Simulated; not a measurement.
Fluorite HgF2 was calculated with PBE-D4 (plane waves, PAW).

Settings: plane-wave cutoff 500 eV, scalar-relativistic PAW data made under PBE.

Computed at the level's own relaxed cell.

Q: Give the computed equilibrium volume per atom and lattice constant a.

A: 
equilibrium volume per atom: 14.69 Å³/atom
lattice constant a: 5.607 Å

Spin–orbit coupling is not included; it can shift volumes and moduli of such heavy elements.

The computed numbers hold no vibrational or temperature effects.
